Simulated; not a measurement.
rock salt MgS, (001) cell, strained to KF (held in plane at the lattice of KF): strain +3.63 and +3.63 % in plane, -2.04 % along the normal after relaxing.

```
CELL_PARAMETERS angstrom
      3.83252     0.00000     0.00000
      0.00000     3.83252     0.00000
      0.00000     0.00000     5.12341
ATOMIC_POSITIONS crystal
  Mg 0.00000 0.00000 0.00000
  S  0.50000 0.50000 0.00000
  Mg 0.50000 0.50000 0.50000
  S  0.00000 0.00000 0.50000
```

Values marked by level come from PBE (plane waves to 420 eV, PAW); HSE06 (plane waves to 420 eV, PAW). Geometries and values that name no level are of the first. Spin–orbit coupling is left out; PBE gaps are too small against experiment. Its k-point mesh 8×8×6, Fermi–Dirac width 0.01 eV. HSE06 ran on meshes of its own (5×5×4); its edges and gaps are taken over the mesh and over extra points off it, mostly where PBE has its edges.

All levels ran on one geometry.

```tsv
level	mesh	gap (eV)	valence edge over the mean potential (eV)	conduction edge (eV)
PBE	8×8×6	2.43	3.08	5.52
HSE06	5×5×4	3.42	2.43	5.85
```
